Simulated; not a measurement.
The parent structure is Ca in the fcc (Cu type) structure (space group Fm-3m, No. 225; a = 5.568 Å; relaxed with 0.1 eV smearing). Axes: x, y, z lie along the cube axes.

The values are results of Kohn–Sham DFT with the r2SCAN functional, run with PAW and 500 eV plane waves, scalar-relativistic without spin-orbit coupling, not measurements.

A first run, uniaxial strain ε_zz = −1.75 %, gives secant values C11 ≈ 23 GPa and C12 ≈ 16 GPa from its stress. A second run applies isotropic strain −1.24 %.

**Question.** What does linear elasticity predict for the bulk modulus −ΔP/(ΔV/V₀) in the second run, and what does the run give?

**Answer.** Linear elasticity: (C11 + 2 C12)/3 = 18 GPa. The run gives 19 GPa; any difference comes from nonlinear terms at these strains and numerical noise.

Whether these cells are dynamically stable was not tested.
